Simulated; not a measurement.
We look at the formation energy of V_Ag in Ag (fcc, Fm-3m). Reaction: 31 Ag (fcc) → cell A.

A: a supercell of 32 sites of Ag (fcc, Fm-3m) with one empty Ag site amid 12 Ag; spin state with PBE: run without spin.

The program with PAW potentials; structures come from PBE relaxations, nuclei static, no net charge. The program runs with its default PAW set. Other levels take these structures. The lattices are those relaxed with PBE, so at other levels the solids can be strained, which adds to the spread. Larger cells are relaxed from a start prepared with the learned potential CHGNet, on a coarser mesh till forces fall under 0.03 eV/Å, which some starts already meet. A dispersion term (D3(BJ), or D4 for r2SCAN) was computed beside these levels and is taken off wherever the name lacks it. Mesh and cell size may move defect energies by 0.1 eV or more. Cell A has symmetry Pm-3m and got no random move, so less symmetric positions, which may lie lower, weren't tried.

Measured vacancy formation enthalpy: 1.21 eV (midpoint of the printed range; sources disagree; as tabulated in arXiv:mtrl-th/9602003). It comes from high temperatures and an isolated vacancy, so it sets the scale and ranks no level.

**Question.** What do the levels (PBE, LDA, PBEsol, RPBE, r2SCAN) give beside the measured value?

**Answer.** 
| Method | computed (eV) | computed less measured |
|---|---|---|
| PBE | 0.82 | -0.39 |
| LDA | 1.45 | 0.24 |
| PBEsol | 1.25 | 0.04 |
| RPBE | 0.57 | -0.64 |
| r2SCAN | 0.98 | -0.23 |

The levels span 0.88 eV, from RPBE (0.57) to LDA (1.45).
